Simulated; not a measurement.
The parent structure is SnO$_{2}$ in the rutile structure (space group P4_2/mnm, No. 136; a = 4.828 Å, c = 3.238 Å). Axes: x, y, z lie along a, b, c of the conventional cell.

Computed with an electronic-structure code, PBE, PAW, cutoff 420 eV, spin-orbit coupling left out, earlier PAW set.

Base values:

| Quantity | Value |
|---|---|
| Electron mass | 0.16 mₑ along c, 0.17 mₑ across (at Γ) |

Now apply this change: the symmetric strain tensor [0.0050 0.0036 0.0078; 0.0036 0.0155 -0.0008; 0.0078 -0.0008 -0.0350]; the atoms relax in the strained cell.

### Question
Estimate the effect on the electron mass, stress and energy relative to the base.

### Answer
The electron mass goes from 0.16 mₑ along c, 0.17 mₑ across (at Γ) to 0.18 mₑ along z, 0.21 mₑ across (at Γ); the stress (xx, yy, zz, yz, xz, xy; compression positive) is (1.35, 0.69, 11.75, 0.13, -1.25, -1.32) GPa; the energy rises by 16 meV/atom.

The levels and masses belong to the bands next to the band gap. Masses are band curvatures over ±0.01 Å⁻¹ around the edge. No phonon test of stability was made.
